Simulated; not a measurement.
## A computed series for MoTe2: response to strain

Consider MoTe2 (space group P6_3/mmc, No. 194; a = 3.434 Å, c = 13.329 Å; layered, stacked along the Cartesian z axis). Axes: x lies along a and z along c of the hexagonal cell.

Strains are applied to the cell and any free atomic positions relax.

All numbers come from PBEsol-D3(BJ) (PAW; 420 eV plane waves; spin-orbit coupling left out).

Notes on the quantities. energy relative to the base: free energy F.

| variant | band gap | width of the top valence band | energy relative to the base | smallest direct gap |
|---|---|---|---|---|
| base | 0.33 eV | 1.19 eV | 0 meV/atom | 0.79 eV |
| uniaxial strain ε_zz = +0.60 % | ___ | ___ | +0.3 meV/atom | ___ |
| uniaxial strain ε_zz = +1.20 % | 0.44 eV | 1.09 eV | +1.0 meV/atom | 0.84 eV |
| uniaxial strain ε_zz = +1.80 % | 0.49 eV | 1.04 eV | +2.2 meV/atom | 0.87 eV |
| uniaxial strain ε_zz = +2.40 % | 0.55 eV | 1.00 eV | +3.7 meV/atom | 0.89 eV |
| uniaxial strain ε_zz = +3.00 % | 0.60 eV | 0.95 eV | +5.6 meV/atom | 0.92 eV |

Question: Some entries are withheld; estimate them.

Answer: 
- uniaxial strain ε_zz = +0.60 %, band gap: 0.38 eV
- uniaxial strain ε_zz = +0.60 %, width of the top valence band: 1.14 eV
- uniaxial strain ε_zz = +0.60 %, smallest direct gap: 0.81 eV

Spin-orbit coupling, missing from the scalar runs, can matter with Te. No phonon test of stability was made.
